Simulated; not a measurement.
# CH3 on the (100) surface of germanium (p(2x2) alternately buckled dimers; a constructed slab, bottom: dihydride, held), one in a cell of 66 Å², started at the site 'bridge Ge-Ge (span 2.4 Å)'

These are PBE (plane waves to 420 eV, PAW) values and carry that method's errors.

Model: 44-atom slab, 11.3 Å thick at the start with caps and adatoms under the adsorbate (thin: gaps and levels are the slab's own), 3x3x1 mesh, Fermi-Dirac 0.01 eV, dipole correction, 24 atoms held, the rest relaxed; symmetry of the start imposed; spin-polarised, no spin-orbit, no U, no dispersion correction. The slab shows no gap over 0.04 eV on its mesh. The starting moment vanished. At the end it is bonded to Ge. In PBE this state lies 0.05 eV over the lowest of the starts that converged ('top Ge #2').

```json
{
  "adsorption energy against CH4(g) − ½ H2(g)": "0.32 eV",
  "work_function_of_the_top_face": "3.90 eV",
  "change_of_the_work_function": "-0.64 eV",
  "change_of_the_step_from_the_bottom_to_the_top_vacuum_level_against_the_clean_slab": "-0.34 eV",
  "energy_released_by_relaxation": "1.77 eV",
  "height of the binding atom over the mean of the host atoms within 0.3 Å of the top one": "1.503 Å",
  "nearest_host_atoms_of_the_binding_atom": "Ge at 2.00 Å, Ge at 3.75 Å, Ge at 3.75 Å",
  "largest_move_of_a_host_atom": "0.44 Å",
  "caution": "the clean host was not checked against rearrangement in a larger or rattled cell",
  "note": "in the relaxation the adsorbate left its starting site by 1.7 Å",
  "cost": "roughly 4 core-hours"
}
```

A negative adsorption energy means that the adsorbate is more stable on the surface than in its reference.
